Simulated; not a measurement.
Sn: response to strain

The parent structure is Sn in the diamond structure (space group Fd-3m, No. 227; relaxed with 0.1 eV smearing).

```yaml
crystal:
  lattice:
    - [0.00000, 3.32768, 3.32768]
    - [3.32768, 0.00000, 3.32768]
    - [3.32768, 3.32768, 0.00000]
  atoms:
    - { symbol: Sn, position: [0.25000, 0.25000, 0.25000] }
    - { symbol: Sn, position: [0.00000, 0.00000, 0.00000] }
```

Cartesian axes are those of the cell as printed.

Strains are applied to the cell and any free atomic positions relax; under biaxial strain the out-of-plane vector relaxes too; under stress the whole cell relaxes.

Calculations: DFT with PBE, PAW potentials and a 420 eV plane-wave cutoff, scalar-relativistic without spin-orbit coupling.

Notes on the quantities. energy relative to the base: free energy F; pressure: mean of the normal stresses, compression positive.

```json
[
 {"change": "base", "energy relative to the base": "0 meV/atom", "pressure": "0.0 GPa", "shortest interatomic distance": "288.2 pm", "space group": "Fd-3m (No. 227)"},
 {"change": "biaxial strain −3.96 %, plane normal [001], relaxed out of plane", "energy relative to the base": "+22 meV/atom", "pressure": "1.7 GPa", "shortest interatomic distance": "284.5 pm", "space group": "I4_1/amd (No. 141)"},
 {"change": "biaxial strain −2.10 %, plane normal [001], relaxed out of plane", "energy relative to the base": "+6.0 meV/atom", "pressure": "0.8 GPa", "shortest interatomic distance": "286.2 pm", "space group": "I4_1/amd (No. 141)"},
 {"change": "isotropic strain +0.48 %", "energy relative to the base": "+0.8 meV/atom", "pressure": "-0.5 GPa", "shortest interatomic distance": "289.6 pm", "space group": "Fd-3m (No. 227)"},
 {"change": "uniaxial strain ε_yy = +3.56 %", "energy relative to the base": "(withheld)", "pressure": "(withheld)", "shortest interatomic distance": "(withheld)", "space group": "I4_1/amd (No. 141)"},
 {"change": "uniaxial strain ε_zz = −2.32 %", "energy relative to the base": "+3.5 meV/atom", "pressure": "0.9 GPa", "shortest interatomic distance": "286.0 pm", "space group": "I4_1/amd (No. 141)"},
 {"change": "uniaxial strain ε_zz = +1.82 %", "energy relative to the base": "+2.0 meV/atom", "pressure": "-0.6 GPa", "shortest interatomic distance": "289.9 pm", "space group": "I4_1/amd (No. 141)"},
 {"change": "tensor shear ε_xz = +0.78 %", "energy relative to the base": "+0.7 meV/atom", "pressure": "0.0 GPa", "shortest interatomic distance": "287.7 pm", "space group": "Imma (No. 74)"},
 {"change": "uniaxial stress, 1 GPa tension along x", "energy relative to the base": "+3.0 meV/atom", "pressure": "–", "shortest interatomic distance": "289.2 pm", "space group": "I4_1/amd (No. 141)"},
 {"change": "uniaxial stress, 2 GPa tension along x", "energy relative to the base": "+11 meV/atom", "pressure": "–", "shortest interatomic distance": "290.4 pm", "space group": "I4_1/amd (No. 141)"}
]
```

Question: What belongs in the blanks?

Answer: 
- uniaxial strain ε_yy = +3.56 %, energy relative to the base: +7.6 meV/atom
- uniaxial strain ε_yy = +3.56 %, pressure: -1.1 GPa
- uniaxial strain ε_yy = +3.56 %, shortest interatomic distance: 291.6 pm

Beyond what the load breaks, stability against distortions was not tested.
